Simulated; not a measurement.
A geometry from early in the relaxation of H on the 1x1 (111) surface of fcc Rh, one in a 2x2 cell, started at the site 'hollow Rh-Rh-Rh over Rh at depth 2.2 Å'.

```
CELL_PARAMETERS angstrom
      5.41644     0.00000     0.00000
     -2.70822     4.69077     0.00000
      0.00000     0.00000    26.00000
ATOMIC_POSITIONS crystal
  Rh 0.16667 0.33333 0.37435
  Rh 0.16667 0.83333 0.37435
  Rh 0.66667 0.33333 0.37435
  Rh 0.66667 0.83333 0.37435
  Rh 0.33333 0.16667 0.45810
  Rh 0.33333 0.66667 0.45810
  Rh 0.83333 0.16667 0.45810
  Rh 0.83333 0.66667 0.45810
  Rh 0.00000 0.00000 0.54190
  Rh 0.00000 0.50000 0.54190
  Rh 0.50000 0.00000 0.54190
  Rh 0.50000 0.50000 0.54190
  Rh 0.16667 0.33333 0.62565
  Rh 0.16667 0.83333 0.62565
  Rh 0.66667 0.33333 0.62565
  Rh 0.66667 0.83333 0.62565
  H  0.50000 0.50000 0.65796
```

Set-up: 17 atoms, 6.5 Å thick at the start under the adsorbate (thin: gaps and levels are the slab's own); mesh 6x6x1; 0.1 eV smearing; dipole correction on; one frame; start symmetry kept, larger cells not searched; no spin, no spin-orbit, no U, no dispersion correction.

**Question.** Which of the free atoms feel forces over three tenths of the largest in PBE run with an electronic-structure code, and what are they? Held atoms (counted from 1): 1, 2, 3, 4, 5, 6, 7, 8.

**Answer.** 

| atom | Fx (eV/Å) | Fy | Fz |
|---|---|---|---|
| Rh13 | -0.61 | -0.35 | 0.04 |
| Rh15 | 0.61 | -0.35 | 0.04 |
| Rh16 | 0.00 | 0.71 | 0.04 |
| H17 | 0.00 | 0.00 | 0.67 |
| Rh12 | 0.00 | 0.00 | -0.29 |
